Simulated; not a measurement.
Effect of tensor shear ε_xy = +2.27 % on Ni

Base system: Ni in the hcp (Mg type) structure (space group P6_3/mmc, No. 194; a = 2.450 Å, c = 4.014 Å; ferromagnetic; relaxed with 0.1 eV smearing). Axes: x lies along a and z along c of the hexagonal cell.

Perturbation: a pure shear with ε_xy = ε_yx = 0.0227, atoms relaxed at fixed cell.

Calculations: plane-wave PAW DFT at the PBEsol level (unnamed code 420 eV), spin-orbit coupling left out, earlier PAW set. Γ-centred 27×27×14 mesh, Fermi–Dirac width 0.1 eV.

The volume per atom remains 10.43 Å³ and the space group becomes P2_1/m (No. 11) (base: P6_3/mmc (No. 194)). The shortest interatomic distance shrinks by 0.091 bohr, from 4.630 bohr to 4.539 bohr and the energy increases by 6.6 meV/atom. The pressure (mean of the normal stresses, compression positive) goes from zero to 0.3 GPa and the band gap remains zero. The magnetic state remains ferromagnetic and the largest site moment stays 0.65 μB. The largest internal atomic displacement is 0.022 Å and the stress (xx, yy, zz, yz, xz, xy; compression positive) amounts to (0.1, 1.1, -0.2, 0.0, 0.0, -4.4) GPa.

Final structure:

```xyz
2
Lattice="2.4500 0.0556 0.0000 -1.1768 2.0939 0.0000 0.0000 0.0000 4.0145" Properties=species:S:1:pos:R:3 pbc="T T T"
Ni     0.0098     1.4157     1.0036
Ni     1.2633     0.7339     3.0108
```

Cost of the whole job for the changed cell (relaxation, final SCF and bands): very roughly 9 core-minutes.

Other magnetic orders, which the real material may have, were not ruled out. The cells carry an imposed strain or load. Whether these cells are dynamically stable was not tested. This is not the structure that Ni has at room temperature and ambient pressure.
